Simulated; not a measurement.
Base system: Mg₂Sn (space group Fm-3m, No. 225; a = 6.818 Å; relaxed with 0.1 eV smearing). Axes: x, y, z lie along the cube axes.

Level of theory: PBE, no SOC.

Strains are applied to the cell and any free atomic positions relax; under biaxial strain the out-of-plane vector relaxes too.

One change was made to it. Results:

The energy goes up by 7.3 meV/atom; the shortest interatomic distance increases by 0.032 Å, from 2.952 Å to 2.984 Å.

**Question.** Name the change that was made.
(A) biaxial strain −3.00 %, plane normal [001], relaxed out of plane
(B) biaxial strain +2.00 %, plane normal [001], relaxed out of plane
(C) biaxial strain +1.00 %, plane normal [001], relaxed out of plane
(D) biaxial strain +2.50 %, plane normal [001], relaxed out of plane
(E) biaxial strain +0.50 %, plane normal [001], relaxed out of plane

**Answer.** D, biaxial strain +2.50 %, plane normal [001], relaxed out of plane. For comparison, the energy relative to the base in the other runs: biaxial strain +1.00 %, plane normal [001], relaxed out of plane gives +1.2 meV/atom; biaxial strain +0.50 %, plane normal [001], relaxed out of plane gives +0.3 meV/atom; biaxial strain −3.00 %, plane normal [001], relaxed out of plane gives +12 meV/atom; biaxial strain +2.00 %, plane normal [001], relaxed out of plane gives +4.8 meV/atom.

No phonon test of stability was made.
